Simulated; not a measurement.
Start from AgI in the rock salt structure (space group Fm-3m, No. 225; a = 6.0312 Å; a model cell, its experimental status unchecked).

The change: cell and atoms relaxed at a pressure of 0.3 GPa.

Levels (PAW): PBE-D3(BJ) (420 eV, without spin-orbit coupling); PBE+SOC (420 eV, noncollinear with spin-orbit coupling).

The geometry is relaxed with PBE-D3(BJ).

PBE-D3(BJ) lowest conduction level above the VBM at special points: X 0.54 eV; Γ 1.07 eV; U 2.03 eV; K 2.03 eV
PBE-D3(BJ) electron mass: 0.44 mₑ along k, 0.22 mₑ across (at X)
PBE-D3(BJ) smallest direct gap: 2.55 eV

Predict the hole mass, lowest conduction level above the VBM at special points, electron mass and smallest direct gap from PBE+SOC.

The hole mass is 0.95 mₑ along k, 0.26 mₑ across (at L); the lowest conduction level above the VBM at special points becomes X 0.29 eV; Γ 0.83 eV; U 1.78 eV; K 1.78 eV (PBE-D3(BJ): X 0.54 eV; Γ 1.07 eV; U 2.03 eV; K 2.03 eV); the electron mass is still 0.44 mₑ along k, 0.22 mₑ across (at X); the smallest direct gap falls by 0.36 eV (2.55 eV → 2.19 eV).

Single points use the geometry relaxed with PBE-D3(BJ). Differences between runs with and without spin-orbit coupling are approximate. Spin-orbit coupling, missing from the scalar runs, can matter with I. Load acts through the strain it causes; cell and atoms are relaxed under it. Masses are band curvatures over ±0.01 Å⁻¹ around the edge. Along k means along the line from Γ to the band edge. Whether these cells are dynamically stable was not tested. The base started in Pnma and relaxed to Fm-3m at this level. This is not the structure that AgI has at room temperature and ambient pressure. The zero or small gap of AgI under pressure 0.3 GPa can change with the level of theory.
